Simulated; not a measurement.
Response to strain in MoSi2

Base system: MoSi₂ (space group I4/mmm, No. 139; a = 3.217 Å, c = 7.875 Å; relaxed with 0.1 eV smearing). Axes: x, y, z lie along a, b, c of the conventional cell.

Strains are applied to the cell and any free atomic positions relax; under biaxial strain the out-of-plane vector relaxes too.

Computed with Kohn–Sham DFT with the PBE functional, run with PAW and 420 eV plane waves, without spin-orbit coupling.

Notes on the quantities. pressure: mean of the normal stresses, compression positive; energy relative to the base: free energy F.

| case | pressure | energy relative to the base | volume per atom | space group |
|---|---|---|---|---|
| base | 0.0 GPa | 0 meV/atom | 13.58 Å³ | I4/mmm (No. 139) |
| biaxial strain −4.37 %, plane normal [001], relaxed out of plane | 16.0 GPa | +83 meV/atom | 12.67 Å³ | I4/mmm (No. 139) |
| biaxial strain −0.19 %, plane normal [001], relaxed out of plane | 0.6 GPa | +0.1 meV/atom | 13.54 Å³ | I4/mmm (No. 139) |
| biaxial strain +1.43 %, plane normal [001], relaxed out of plane | -4.2 GPa | +7.9 meV/atom | 13.90 Å³ | I4/mmm (No. 139) |
| biaxial strain +1.82 %, plane normal [001], relaxed out of plane | … | … | … | I4/mmm (No. 139) |
| biaxial strain +2.12 %, plane normal [001], relaxed out of plane | -6.1 GPa | +17 meV/atom | 14.06 Å³ | I4/mmm (No. 139) |
| biaxial strain +3.58 %, plane normal [001], relaxed out of plane | -9.6 GPa | +47 meV/atom | 14.41 Å³ | I4/mmm (No. 139) |
| isotropic strain +0.82 % | -4.7 GPa | +5.1 meV/atom | 13.92 Å³ | I4/mmm (No. 139) |
| uniaxial strain ε_xx = −5.61 % | 13.1 GPa | +57 meV/atom | 12.82 Å³ | Immm (No. 71) |
| uniaxial strain ε_xx = −2.87 % | 6.2 GPa | +14 meV/atom | 13.19 Å³ | Immm (No. 71) |

Question: Fill in the withheld entries from the trend.

Answer: 
- biaxial strain +1.82 %, plane normal [001], relaxed out of plane, pressure: -5.3 GPa
- biaxial strain +1.82 %, plane normal [001], relaxed out of plane, energy relative to the base: +13 meV/atom
- biaxial strain +1.82 %, plane normal [001], relaxed out of plane, volume per atom: 13.99 Å³

Whether these cells are dynamically stable was not tested. All final runs are without spin polarisation.
